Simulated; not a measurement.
The parent structure is KNbO$_{3}$ (space group P4mm, No. 99; a = 3.993 Å, c = 4.223 Å).

Computed with DFT with PBE, PAW potentials and a 420 eV plane-wave cutoff, no spin-orbit coupling.

Carriers are added at fixed cell with a uniform background; the Fermi–Dirac width is that of 300 K.

One change was made to it. Results:

| quantity | base | after |
|---|---|---|
| Fermi level relative to the doped band's edge (positive inside the band; to 0.05 eV) | – | +0.20 eV |
| gap between the host's bands | 1.60 eV | 1.75 eV |
| gap character | indirect, A → Γ | indirect, A → Γ |

Task: Which of these changes matches the shifts?
A. holes 2.0×10^21 cm⁻³
B. electrons 3.0×10^21 cm⁻³
C. electrons 7.0×10^21 cm⁻³
D. electrons 1.0×10^22 cm⁻³

Result: A, holes 2.0×10^21 cm⁻³. For comparison, the Fermi level from band edge in the other runs: electrons 3.0×10^21 cm⁻³ gives +0.80 eV; electrons 1.0×10^22 cm⁻³ gives +0.85 eV; electrons 7.0×10^21 cm⁻³ gives +0.75 eV.

Carriers are added with a uniform compensating background; total energy and stress of such cells depend on the potential's zero and are not compared; many-body gap narrowing is missing at this level. Stability against distortions was not tested. This is not the structure that KNbO3 has at room temperature and ambient pressure. Labels are those of the standard path for the cell's own space group.
